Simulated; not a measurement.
CsPbCl3: strain along the normal

CsPbCl3 (cubic perovskite, Pm-3m, 37.737 Å³/atom at rest) under an equal strain ε in the (001) plane with the normal axis free, as in a coherent film. PBE in a plane-wave DFT program (PAW, default set), 420 eV, 6×6×6 Γ-centred mesh, Fermi-Dirac smearing 0.05 eV; ions are relaxed within the symmetry of each cell.

Here s stands for strain and y for normal strain.

```
strain (%)  normal strain (%)
----------  -----------------
-3.00                       ?
-1.20                    0.41
-0.60                    0.20
0.00                     0.00
0.60                    -0.20
1.20                    -0.39
```

Fit y of the 5 rows that show it with a straight line. Means: s 0, y 0.004. About the means, the sum of products is -1.2000 and the sum of squares of s is 3.6000; the slope is their ratio. Least squares gives y = 0.004 - 0.3333·s. Residuals (row less fit): 0.006, -0.004, -0.004, -0.004, 0.006; standard error 0.006 (degrees of freedom: 3). The slope, -0.33 ± 0.00, is the elastic response of the normal axis, −2C12/C11 for this plane.

Question: Predict the withheld y at s = -3.00 from the fit, and compare with the calculation.

Answer: y = 0.004 - 0.3333 × (-3.0) = 1.004%. The calculation gives 1.08%, 0.076% above the prediction (5.2 % of the range of y in the table with the withheld row filled in). The row lies outside the fitted rows, so this is an extrapolation. From the scatter of the fitted rows alone, a prediction at this place has a standard error of 0.012%, so the miss is 6.3 times that.

One order more, fitted to all 11 runs of the series, follows each within 0.01, so the miss is the next term of a smooth law. The primitive cell can neither tilt nor turn polar against its symmetry, as such crystals can under strain. CsPbCl3 is here the ideal cubic form; the compound distorts at low or room temperature. Rows are the converged runs of the series near zero and its far end; series whose fitted rows scatter by over a few per cent of the range, as at a crossing or softening among them, aren't shown in this form. Most that stay on the fit to the last digits aren't either.
